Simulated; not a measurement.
**K3Sb, response to strain**

Base system: K3Sb (space group P6_3/mmc, No. 194; a = 6.015 Å, c = 10.677 Å). Axes: x lies along a and z along c of the hexagonal cell.

Strains are applied to the cell and any free atomic positions relax; under biaxial strain the out-of-plane vector relaxes too.

Computed with an electronic-structure code, PBEsol, PAW, cutoff 420 eV, spin-orbit coupling left out.

Notes on the quantities. in-plane stress: mean in-plane stress (compression positive).

```csv
variant,in-plane stress,ratio −ε⊥/ε∥,shortest interatomic distance,smallest direct gap
base,–,–,6.562 bohr,0.46 eV
"biaxial strain −3.00 %, plane normal [001], relaxed out of plane",+1.2 GPa,0.31,6.365 bohr,0.50 eV
"biaxial strain −2.25 %, plane normal [001], relaxed out of plane",+0.9 GPa,0.30,6.415 bohr,0.49 eV
"biaxial strain −1.50 %, plane normal [001], relaxed out of plane",+0.6 GPa,0.29,6.464 bohr,0.48 eV
"biaxial strain −0.75 %, plane normal [001], relaxed out of plane",[?],–,[?],[?]
```

Q: Some entries are withheld; estimate them.

A: 
- biaxial strain −0.75 %, plane normal [001], relaxed out of plane, in-plane stress: +0.3 GPa
- biaxial strain −0.75 %, plane normal [001], relaxed out of plane, shortest interatomic distance: 6.513 bohr
- biaxial strain −0.75 %, plane normal [001], relaxed out of plane, smallest direct gap: 0.47 eV

With Sb present, leaving out spin-orbit coupling can change the band edges. Whether these cells are dynamically stable was not tested.
